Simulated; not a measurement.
Consider Cu vacancy in Cu3Au (Pm-3m), neutral cell. The step: Au moves across to the other sublattice, leaving an antisite beside a new vacancy; the atom moves 2.36 Å along (0.00, 0.44, 0.44) of the unit cell; from a vacant Cu site with 12 nearest neighbours to a vacant Au site with 12 nearest neighbours, Au on the Cu site 2.67 Å away; the moving atom starts with neighbours 4 Cu at 2.64, 2 Cu at 2.67, 4 Cu at 2.70, Cu at 2.76 Å and ends with 2 Au at 2.76, Au at 2.94; 4 Cu at 2.63, 4 Cu at 2.81 Å. A PBE band (plane-wave PAW, a 2×2×2 k-point mesh shifted by half a step, 32 host sites, 45 SCF runs with any check of the saddle's order, static, no finite-size correction) gives a forward barrier of 0.76 eV. The program found a first-order saddle point. Forms of the defect that were not tried may lie lower.

Single points at the band's start and saddle point can refine it. Rough cost of one point, in units of the band's mean SCF on the same machine:

```
Level                                                          Cost of one point
-------------------------------------------------------------  -----------------
PBE, a 4×4×4 k-point mesh shifted by half a step                         about 7
r2SCAN at 500 eV, a 2×2×2 k-point mesh shifted by half a step            about 2
```

Which of these move the barrier by more than 0.1 eV, and how far does each move it?

PBE, a 4×4×4 k-point mesh shifted by half a step: +0.27 eV; r2SCAN at 500 eV, a 2×2×2 k-point mesh shifted by half a step: -0.04 eV. Each functional is compared with PBE at the same k-points.

The program is a first-principles code.
